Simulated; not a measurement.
A structure of Pb 8H (hcchhhcc) (a stacking that need not occur in nature) off equilibrium:

```xyz
8
Lattice="3.5621 0.0000 0.0000 -1.7810 3.0849 0.0000 0.0000 0.0000 23.2674" Properties=species:S:1:pos:R:3 pbc="T T T"
Pb     0.0000     0.0000     0.0000
Pb     0.0000     4.1131     2.9084
Pb     0.0000     2.0566     5.8169
Pb     0.0000     0.0000     8.7253
Pb     0.0000     2.0566    11.6337
Pb     0.0000     0.0000    14.5421
Pb     0.0000     2.0566    17.4506
Pb     0.0000     4.1131    20.3590
```

All values below come from PBE (plane waves to 420 eV, PAW). No spin–orbit coupling. Its k-point mesh 21×21×3, Fermi–Dirac width 0.05 eV.

Task: What forces act on the atoms (eV/Å, in the order given), and what is the pressure?

Result: 
```json
[
 {"atom": "Pb1", "Fx": "0.000", "Fy": "0.000", "Fz": "0.000"},
 {"atom": "Pb2", "Fx": "0.000", "Fy": "0.000", "Fz": "0.076"},
 {"atom": "Pb3", "Fx": "0.000", "Fy": "0.000", "Fz": "-0.059"},
 {"atom": "Pb4", "Fx": "0.000", "Fy": "0.000", "Fz": "-0.020"},
 {"atom": "Pb5", "Fx": "0.000", "Fy": "0.000", "Fz": "0.000"},
 {"atom": "Pb6", "Fx": "0.000", "Fy": "0.000", "Fz": "0.020"},
 {"atom": "Pb7", "Fx": "0.000", "Fy": "0.000", "Fz": "0.059"},
 {"atom": "Pb8", "Fx": "0.000", "Fy": "0.000", "Fz": "-0.076"}
]
```

Pressure: 0.01 GPa.
